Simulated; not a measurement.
SnS (F-43m, No. 216; start mp-10013; another space group than a measured phase of this formula) was calculated with PBE0 form with 10 % exact exchange (plane waves, PAW).

Settings: plane-wave cutoff 460 eV, 8×8×8 k mesh, Fermi–Dirac smearing 0.01 eV, scalar-relativistic PAW data made under PBE.

Cell (relaxed with PBEsol):

```xyz
2
Lattice="0.0000 3.2093 3.2093 3.2093 0.0000 3.2093 3.2093 3.2093 0.0000" Properties=species:S:1:pos:R:3 pbc="T T T"
Sn     0.0000     0.0000     0.0000
S      1.6046     1.6046     1.6046
```

Task: Give the computed band gap, smallest direct gap on the k points sampled and Γ–Γ gap.

Result: 
* **band gap**: 0.37 eV (on the SCF k mesh)
* **smallest direct gap on the k points sampled**: 1.06 eV
* **Γ–Γ gap**: 4.99 eV

Note: cell and atoms aren't relaxed at this level (pressure 1.7 GPa).

Spin–orbit coupling is not included.

Computed values are for the static lattice.

A start named mp-… is a Materials Project structure, which can be a computed phase never made.
